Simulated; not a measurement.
F on the 1x1 (101) (indexed on the two-atom tetragonal cell) surface of TiAl (cut with top plane Al + Ti), one in a 2x1 cell, started at the site 'top Al'

These are PBE (plane waves to 420 eV, PAW) values and carry that method's errors.

Model: 17-atom slab, 7.1 Å thick at the start under the adsorbate (thin: gaps and levels are the slab's own), 5x6x1 mesh, Fermi-Dirac 0.1 eV, dipole correction, 8 atoms held, the rest relaxed; start symmetry kept, larger cells not searched; no spin, no spin-orbit, no U, no dispersion correction. At the end it is bonded to Al + 2 Ti. In PBE it is, or lies within 0.03 eV of, the lowest of the starts that converged.

```json
{
 "adsorption energy against ½ F2(g)": "-465 kJ/mol",
 "work_function_of_the_top_face": "4.31 eV",
 "change_of_the_work_function": "0.008 eV",
 "change_of_the_step_from_the_bottom_to_the_top_vacuum_level_against_the_clean_slab": "0.012 eV",
 "energy_released_by_relaxation": "1.48 eV",
 "height of the binding atom over the mean of the host atoms within 0.3 Å of the top one": "125.7 pm",
 "nearest_host_atoms_of_the_binding_atom": "Al at 2.06 Å, Ti at 2.11 Å, Ti at 2.11 Å",
 "largest_move_of_a_host_atom": "0.09 Å",
 "note": "the adsorbate left its starting site by 1.6 Å",
 "cost": "about 10 core-minutes (a rough figure)"
}
```

A negative adsorption energy means that the adsorbate is more stable on the surface than in its reference.
